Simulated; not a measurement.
A periodic model of hydrogenated liquid or glassy (it is in mid-quench) carbon (C₆₀H₂₄): The frame is taken from the quench, at a set temperature of 2537 K (mean kinetic temperature of the ramp that ends there 3616 K), run with the CHGNet potential and a short-range wall. The volume is set by the preparation, not predicted. It is a model cell: composition and starting density were chosen by hand, and all elements were melted together. Levels lie close to the Fermi energy in this frame, and no moments were tried. The stretch lasted under a few ps.

```yaml
crystal:
  lattice:
    - [8.96082, 0.00000, 0.00000]
    - [0.00000, 8.96082, 0.00000]
    - [0.00000, 0.00000, 8.96082]
  atoms:
    - { symbol: C, position: [0.76016, 0.63329, 0.19347] }
    - { symbol: C, position: [0.47515, 0.69827, 0.69880] }
    - { symbol: C, position: [0.36820, 0.14721, 0.83133] }
    - { symbol: C, position: [0.96017, 0.86277, 0.90541] }
    - { symbol: C, position: [0.61033, 0.65342, 0.43332] }
    - { symbol: C, position: [0.19673, 0.65431, 0.63976] }
    - { symbol: C, position: [0.41722, 0.19856, 0.15264] }
    - { symbol: C, position: [0.49958, 0.72807, 0.52879] }
    - { symbol: C, position: [0.82461, 0.93789, 0.90154] }
    - { symbol: C, position: [0.06777, 0.00170, 0.32596] }
    - { symbol: C, position: [0.80453, 0.62238, 0.90383] }
    - { symbol: C, position: [0.97470, 0.47906, 0.69734] }
    - { symbol: C, position: [0.61876, 0.50960, 0.50053] }
    - { symbol: C, position: [0.39217, 0.19806, 0.31188] }
    - { symbol: C, position: [0.54998, 0.97180, 0.40378] }
    - { symbol: C, position: [0.14539, 0.72877, 0.38526] }
    - { symbol: C, position: [0.45447, 0.85004, 0.76861] }
    - { symbol: C, position: [0.61337, 0.88065, 0.26941] }
    - { symbol: C, position: [0.21127, 0.58829, 0.86365] }
    - { symbol: C, position: [0.82587, 0.13631, 0.91591] }
    - { symbol: C, position: [0.13044, 0.48804, 0.61547] }
    - { symbol: C, position: [0.21056, 0.36607, 0.30144] }
    - { symbol: C, position: [0.66639, 0.34499, 0.87000] }
    - { symbol: C, position: [0.45523, 0.95470, 0.65044] }
    - { symbol: C, position: [0.19363, 0.06739, 0.61388] }
    - { symbol: C, position: [0.31655, 0.32665, 0.07465] }
    - { symbol: C, position: [0.50870, 0.13525, 0.36843] }
    - { symbol: C, position: [0.22875, 0.10700, 0.77229] }
    - { symbol: C, position: [0.17094, 0.73492, 0.77658] }
    - { symbol: C, position: [0.15927, 0.19645, 0.51719] }
    - { symbol: C, position: [0.23904, 0.27135, 0.41643] }
    - { symbol: C, position: [0.82747, 0.25383, 0.81894] }
    - { symbol: C, position: [0.47516, 0.89568, 0.90928] }
    - { symbol: C, position: [0.99766, 0.22411, 0.56147] }
    - { symbol: C, position: [0.47582, 0.87956, 0.52644] }
    - { symbol: C, position: [0.87878, 0.21843, 0.43531] }
    - { symbol: C, position: [0.95459, 0.12427, 0.32678] }
    - { symbol: C, position: [0.54339, 0.60025, 0.80686] }
    - { symbol: C, position: [0.83523, 0.61765, 0.07082] }
    - { symbol: C, position: [0.63904, 0.12898, 0.44633] }
    - { symbol: C, position: [0.44933, 0.05045, 0.12164] }
    - { symbol: C, position: [0.62932, 0.46449, 0.78022] }
    - { symbol: C, position: [0.54820, 0.61567, 0.96838] }
    - { symbol: C, position: [0.86166, 0.12649, 0.18680] }
    - { symbol: C, position: [0.89385, 0.31861, 0.67947] }
    - { symbol: C, position: [0.50130, 0.80187, 0.03141] }
    - { symbol: C, position: [0.76116, 0.91109, 0.75697] }
    - { symbol: C, position: [0.49687, 0.88810, 0.15571] }
    - { symbol: C, position: [0.22952, 0.71816, 0.25575] }
    - { symbol: C, position: [0.09586, 0.80757, 0.92082] }
    - { symbol: C, position: [0.15222, 0.64297, 0.12432] }
    - { symbol: C, position: [0.66497, 0.73263, 0.28752] }
    - { symbol: C, position: [0.83678, 0.11160, 0.05407] }
    - { symbol: C, position: [0.55403, 0.41874, 0.63087] }
    - { symbol: C, position: [0.44349, 0.05417, 0.96442] }
    - { symbol: C, position: [0.63016, 0.53880, 0.07844] }
    - { symbol: C, position: [0.67984, 0.37782, 0.01814] }
    - { symbol: C, position: [0.09884, 0.89205, 0.41744] }
    - { symbol: C, position: [0.19264, 0.39616, 0.14671] }
    - { symbol: C, position: [0.46494, 0.12283, 0.68279] }
    - { symbol: H, position: [0.79033, 0.80561, 0.74371] }
    - { symbol: H, position: [0.84633, 0.48218, 0.86688] }
    - { symbol: H, position: [0.84337, 0.32952, 0.39818] }
    - { symbol: H, position: [0.13715, 0.21100, 0.80278] }
    - { symbol: H, position: [0.32299, 0.55322, 0.79282] }
    - { symbol: H, position: [0.73629, 0.49069, 0.52146] }
    - { symbol: H, position: [0.44153, 0.44906, 0.62597] }
    - { symbol: H, position: [0.73871, 0.94092, 0.29741] }
    - { symbol: H, position: [0.20981, 0.42812, 0.66574] }
    - { symbol: H, position: [0.67375, 0.95214, 0.67579] }
    - { symbol: H, position: [0.31916, 0.79159, 0.25184] }
    - { symbol: H, position: [0.88109, 0.67822, 0.83861] }
    - { symbol: H, position: [0.25053, 0.70439, 0.52593] }
    - { symbol: H, position: [0.07099, 0.67951, 0.01573] }
    - { symbol: H, position: [0.71885, 0.30187, 0.11200] }
    - { symbol: H, position: [0.03535, 0.67944, 0.41710] }
    - { symbol: H, position: [0.35550, 0.34446, 0.96043] }
    - { symbol: H, position: [0.90000, 0.71021, 0.08244] }
    - { symbol: H, position: [0.39959, 0.16643, 0.58406] }
    - { symbol: H, position: [0.68883, 0.02345, 0.49168] }
    - { symbol: H, position: [0.08041, 0.99108, 0.63333] }
    - { symbol: H, position: [0.89076, 0.55168, 0.63559] }
    - { symbol: H, position: [0.07993, 0.95548, 0.21673] }
    - { symbol: H, position: [0.57953, 0.46599, 0.39600] }
```

These are PBE-D3(BJ), scalar-relativistic without spin-orbit coupling (plane waves to 420 eV, PAW) values and carry that method's errors. Sampling: one k-point at (1/4, 1/4, 1/4); Fermi-Dirac width 0.1 eV; no spin polarisation. One k-point is coarse where levels lie close to the Fermi energy, as here: forces can move by some tenths of an eV/Å on a denser mesh.

Task: What static pressure (without the ions' kinetic part) does the frame have on this sampling and cutoff?

Result: -1.32 GPa

Task: Predict the force on each atom.

Result: 
```
atom     Fx     Fy     Fz
----  -----  -----  -----
C1    -7.44  -1.34   0.92
C2     2.18   0.98   1.16
C3     3.12  -3.15  -0.61
C4     2.11   0.85   1.29
C5    -2.85   5.55  -0.56
C6    -1.03   0.17  -1.05
C7    -5.60   3.70   4.41
C8     1.28  -0.34   1.99
C9     1.15   2.83  -5.27
C10   -2.73   1.01  -0.27
C11    1.97  -6.21   2.82
C12   -0.51  -2.43  -4.68
C13    3.12  -3.94   0.05
C14   -4.33   3.30  -1.31
C15   -2.73  -3.13  -0.27
C16   -3.37   3.50   1.14
C17   -0.20  -1.91  -2.71
C18    1.10   2.60   2.66
C19    2.31   1.00  -2.21
C20    1.06  -3.14  -4.39
C21   -4.57   5.75   2.89
C22   -1.46   0.70  -1.96
C23    3.86   0.05   1.13
C24   -0.46   4.08   4.54
C25   -2.98  -0.39   1.44
C26    0.83  -1.56  -0.14
C27    6.86  -4.33   5.58
C28   -2.31   4.56   0.40
C29   -0.68  -3.33   4.00
C30   -2.61  -1.47   3.68
C31    2.36   0.68  -4.81
C32   -3.66   1.91  -2.34
C33   -1.73   1.63   2.22
C34   -3.03   2.06   0.08
C35    2.23   2.47  -7.32
C36    5.99  -1.24   0.22
C37   -3.59   0.11  -3.56
C38    0.30  -1.29   1.42
C39    1.66   1.97  -4.15
C40   -0.86   0.93   0.02
C41    0.99  -0.95  -6.54
C42   -4.29  -0.59  -4.88
C43   -0.68   5.74   3.09
C44    3.55  -0.50   5.87
C45    4.57  -1.44   2.45
C46    0.60  -3.10  -3.41
C47   -1.21   2.20   1.93
C48    2.13   3.34   1.71
C49   -3.45  -2.91  -3.32
C50   -2.08   1.92  -4.47
C51    1.99  -0.42   1.20
C52    0.98  -6.81   5.64
C53   -0.88   0.99   2.62
C54    2.92   2.72  -1.26
C55   -0.85  -2.66  -3.64
C56   -1.25  -4.42  -1.80
C57   -1.75   2.09   5.00
C58    2.27  -2.63   1.27
C59    2.86  -0.63   3.81
C60   -2.73  -2.17  -0.25
H61    0.52  -4.39  -2.01
H62   -0.46   3.38   0.38
H63   -0.77  -0.54   0.09
H64    1.06  -2.92   0.30
H65   -1.74  -0.55   1.97
H66    0.88  -0.65  -0.89
H67   -2.30  -0.72   0.42
H68   -1.65  -0.09  -2.81
H69    2.91  -3.32   0.80
H70    1.31   0.60   1.59
H71    1.67   1.17  -0.71
H72    1.24   1.42  -1.15
H73   -0.50  -0.54   1.55
H74    1.37  -0.23   2.05
H75   -0.19   1.01  -1.46
H76    1.01  -0.92  -0.81
H77   -0.41   0.38  -0.06
H78    3.37   2.92   0.18
H79    1.26   0.59   1.32
H80    0.43   0.87   0.13
H81    1.57   1.11  -0.91
H82    0.90   0.44   1.17
H83    0.06   0.16  -1.42
H84   -0.06  -2.17  -1.21
```
(forces in eV/Å)
